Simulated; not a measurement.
## A computed series for Lu: response to strain

Consider Lu in the hcp (Mg type) structure (space group P6_3/mmc, No. 194; relaxed with 0.1 eV smearing).

```yaml
crystal:
  lattice:
    - [3.44317, 0.00000, 0.00000]
    - [-1.72159, 2.98188, 0.00000]
    - [0.00000, 0.00000, 5.36685]
  atoms:
    - { symbol: Lu, position: [0.66667, 0.33333, 0.75000] }
    - { symbol: Lu, position: [0.33333, 0.66667, 0.25000] }
```

Cartesian axes are those of the cell as printed.

Strains are applied to the cell and any free atomic positions relax.

Computed with PBEsol (PAW, no spin-orbit coupling).

Candidates:
(a) tensor shear ε_xz = +1.43 %
(b) tensor shear ε_xz = +2.00 %
(c) tensor shear ε_xz = +1.71 %

Notes on the quantities. energy relative to the base: free energy F.

Order them by energy relative to the base, highest first.

(b) tensor shear ε_xz = +2.00 % (+4.6 meV/atom), (c) tensor shear ε_xz = +1.71 % (+3.4 meV/atom), (a) tensor shear ε_xz = +1.43 % (+2.4 meV/atom)

Stability against distortions other than this shear was not tested.
